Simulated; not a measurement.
A structure of Cu-slab on hBN (a run towards one local minimum of the spacing) (facing Cu atop B, held by symmetry; layers strained to one cell) off equilibrium:

```xyz
6
Lattice="2.5088 0.0000 0.0000 -1.2544 2.1727 0.0000 0.0000 0.0000 27.2830" Properties=species:S:1:pos:R:3 pbc="T T T"
B      0.0000     1.4485     9.0000
N      1.2544     0.7242     9.0000
Cu     0.0000     1.4485    12.1000
Cu     1.2544     0.7242    14.1611
Cu     0.0000     0.0000    16.2223
Cu     0.0000     1.4485    18.2834
```

Method: PBE+D3(BJ) (plane waves to 420 eV, PAW). No spin–orbit coupling. Its k-point mesh 21×21×1, Fermi–Dirac width 0.05 eV. A dipole correction is on.

Task: What forces act on the atoms (eV/Å, in the order given)?

Result: 
```csv
atom,Fx,Fy,Fz
B1,0.000,0.000,0.132
N2,0.000,0.000,-0.201
Cu3,0.000,0.000,-0.013
Cu4,0.000,0.000,0.061
Cu5,0.000,0.000,-0.087
Cu6,0.000,0.000,0.108
```
